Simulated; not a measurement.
A working input for Mg₂Sn (Pn-3m, 6 atoms in the cell) (DFT, PBE, plane waves, default PAW files):

Input:
```yaml
crystal:
  lattice:
    - [7.053441, 0.000000, 0.000000]
    - [0.000000, 7.053441, 0.000000]
    - [0.000000, 0.000000, 7.053441]
  atoms:
    - { symbol: Mg, position_ang: [5.290081, 5.290081, 5.290081] }
    - { symbol: Mg, position_ang: [5.290081, 1.763360, 1.763360] }
    - { symbol: Mg, position_ang: [1.763360, 5.290081, 1.763360] }
    - { symbol: Mg, position_ang: [1.763360, 1.763360, 5.290081] }
    - { symbol: Sn, position_ang: [0.000000, 0.000000, 0.000000] }
    - { symbol: Sn, position_ang: [3.526721, 3.526721, 3.526721] }
basis:
  ecutwfc: 420.0
kpoints:
  mp_grid: { grid: [5, 5, 5] }
hamiltonian:
  xc: pbe
  pseudopotentials: { kind: paw }
scf:
  occupations: { method: cold, width: 0.1 }
output:
  forces: true
  eigenvalues: true
  stress: true
```

The run converged in 15 iterations: free energy E − TS (on the zero of these files) -19740.2894 eV; top of the valence band (on the code's own zero) 0.80 eV; gap on the k-point mesh 0.00 eV; pressure -2.97 GPa. Each of these slips is then made, one at a time:

(1)
```diff
-  occupations: { method: cold, width: 0.1 }
+  occupations: { method: cold, width: 2.0 }
```

(2)
```diff
-  mp_grid: { grid: [5, 5, 5] }
+  mp_grid: { grid: [1, 1, 1] }
```

(3) The atoms' positions are scaled by the same factor as the cell, so their fractional coordinates stay as they were (those lines are not shown):
```diff
-    - [7.053441, 0.000000, 0.000000]
-    - [0.000000, 7.053441, 0.000000]
-    - [0.000000, 0.000000, 7.053441]
+    - [13.329072, 0.000000, 0.000000]
+    - [0.000000, 13.329072, 0.000000]
+    - [0.000000, 0.000000, 13.329072]
```

Question: What happens in each case?

Answer: 
(1) A smearing width that is far too large. The run converged in 7 iterations without an error; against the sound input the free energy rises by 62.1 meV/atom and the pressure goes from -2.97 to -2.33 GPa.

(2) A single k-point for a small cell without a gap. The run converged in 11 iterations without an error; against the sound input the free energy rises by 404 meV/atom and the pressure goes from -2.97 to -0.25 GPa.

(3) Cell lengths in the wrong unit (bohr against Å). The run converged in 8 iterations without an error; against the sound input the free energy goes up by 1.64 eV/atom and the pressure goes from -2.97 to -0.05 GPa.

The starting cell was generated: these elements placed on a structure prototype, without a prior relaxation; it need not be a known phase or ordering of this composition. The program's pressure includes its estimate of the finite-basis (Pulay) stress.

Left out of this page: 3 runs of the series outside the window shown, repeating another row's setting, or not comparable; 1 run of the series on a method kept out of this collection.
